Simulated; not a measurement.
Rutile ZnF₂: bulk modulus by level of theory

No measured value is used here.

Q: Put these levels in order of the bulk modulus that they give for rutile ZnF₂, smallest first: LDA, PBE, PBEsol, r²SCAN.

A: PBE (92.7 GPa), PBEsol (108 GPa), r²SCAN (116 GPa), LDA (128 GPa)

Unless a cell is named, each level is at its own relaxed cell (LDA 11.03, PBE 12.20, PBEsol 11.60, r²SCAN 11.53 Å³/atom).

Each level is taken at its own relaxed cell. Cutoffs differ between the levels. The program's density-functional and Hartree–Fock values are scalar-relativistic unless marked +SOC, with PAW data made under PBE.
